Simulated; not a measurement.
Here is the system:

```
Lu
1.0
    3.54122     0.00000     0.00000
   -1.77061     3.03643     0.00000
    0.00000     0.00000     5.48202
Lu
2
Direct
  0.66744   0.33487   0.75000
  0.33256   0.66513   0.25000
```

No spin polarisation.

Calculations: Kohn–Sham DFT with the PBE functional, run with PAW and 420 eV plane waves, no spin-orbit coupling. Settings: 19×19×11 k-points, 0.1 eV Fermi–Dirac smearing.

### Question
What stress (xx, yy, zz, yz, xz, xy; compression positive) does the calculation give?

### Answer
(-0.9, -0.3, -0.2, 0.0, 0.0, 0.0) GPa.

### Question
What band gap does the calculation give?

### Answer
Zero.

The cells carry an imposed strain or load. Stability against distortions was not tested. The cell was made from Lu in the hcp (Mg type) structure (space group P6_3/mmc, No. 194) by this change: uniaxial strain ε_xx = +1.00 %.
